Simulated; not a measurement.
Cell of (GaP)6/(InP)6 zinc blende (001) superlattice on GaP -3.0%, with its geometry taken from a PBE run:

```
CELL_PARAMETERS angstrom
      3.77707     0.00000     0.00000
      0.00000     3.77707     0.00000
      0.00000     0.00000    36.64326
ATOMIC_POSITIONS crystal
  Ga 0.00000 0.00000 0.00269
  P  0.50000 0.00000 0.04120
  Ga 0.50000 0.50000 0.07967
  P  0.00000 0.50000 0.11814
  Ga 0.00000 0.00000 0.15660
  P  0.50000 0.00000 0.19507
  Ga 0.50000 0.50000 0.23354
  P  0.00000 0.50000 0.27200
  Ga 0.00000 0.00000 0.31047
  P  0.50000 0.00000 0.34894
  Ga 0.50000 0.50000 0.38746
  P  0.00000 0.50000 0.42553
  In 0.00000 0.00000 0.47080
  P  0.50000 0.00000 0.51560
  In 0.50000 0.50000 0.56046
  P  0.00000 0.50000 0.60533
  In 0.00000 0.00000 0.65020
  P  0.50000 0.00000 0.69507
  In 0.50000 0.50000 0.73994
  P  0.00000 0.50000 0.78481
  In 0.00000 0.00000 0.82968
  P  0.50000 0.00000 0.87454
  In 0.50000 0.50000 0.91934
  P  0.00000 0.50000 0.96461
```

These are HSE06 with spin-orbit coupling (plane waves to 420 eV, PAW) values and carry that method's errors.  Its k-point mesh 5×5×1, Fermi–Dirac width 0.01 eV. HSE06 ran on meshes of its own (5×5×1); its edges and gaps are taken over the mesh and over extra points off it, mostly where PBE has its edges.

Task: Give the plane-averaged electrostatic potential energy of an electron along the normal (the smooth PAW potential), about its mean over the cell.

Result: 
```
z (Å) | V (eV)
    0.000 | ####################### 1.17
    0.586 | ######################### 1.48
    1.173 | ########## -0.94
    1.905 | ############# -0.49
    2.492 | ######################### 1.43
    3.078 | ######################## 1.19
    3.664 | ######################## 1.18
    4.397 | ## -2.26
    4.983 | ####################### 1.13
    5.570 | ######################## 1.20
    6.156 | ######################### 1.41
    6.742 | ############## -0.42
    7.475 | ########## -1.02
    8.062 | ######################### 1.48
    8.648 | ####################### 1.16
    9.234 | ######################### 1.37
    9.967 | ## -2.32
   10.553 | ##################### 0.82
   11.140 | ######################## 1.25
   11.726 | ######################### 1.35
   12.312 | ################# 0.10
   13.045 | ####### -1.48
   13.631 | ########################## 1.51
   14.218 | ####################### 1.15
   14.804 | ######################### 1.45
   15.537 | ### -2.08
   16.123 | ####################### 1.15
   16.709 | ################ -0.03
   17.296 |  -2.58
   17.882 | ##################### 0.72
   18.615 | ########### -0.86
   19.201 | ############ -0.64
   19.787 | ########################## 1.63
   20.374 | # -2.35
   20.960 | ########## -0.96
   21.693 | ###################### 0.88
   22.279 | ##### -1.73
   22.865 | ############################# 2.12
   23.452 | ######## -1.31
   24.185 | ####### -1.40
   24.771 | ############################## 2.15
   25.357 | ###### -1.69
   25.943 | ##################### 0.75
   26.530 | ################## 0.34
   27.263 | # -2.39
   27.849 | ########################## 1.54
   28.435 | ############# -0.52
   29.021 | ########## -0.95
   29.754 | ###################### 0.87
   30.341 |  -2.56
   30.927 | ############### -0.16
   31.513 | ######################## 1.25
   32.099 | ##### -1.82
   32.832 | ############################# 2.10
   33.419 | #### -1.93
   34.005 | ###### -1.68
   34.591 | ############################## 2.21
   35.324 | ### -2.09
   35.910 | ##################### 0.71
   36.497 | ######################## 1.25
```
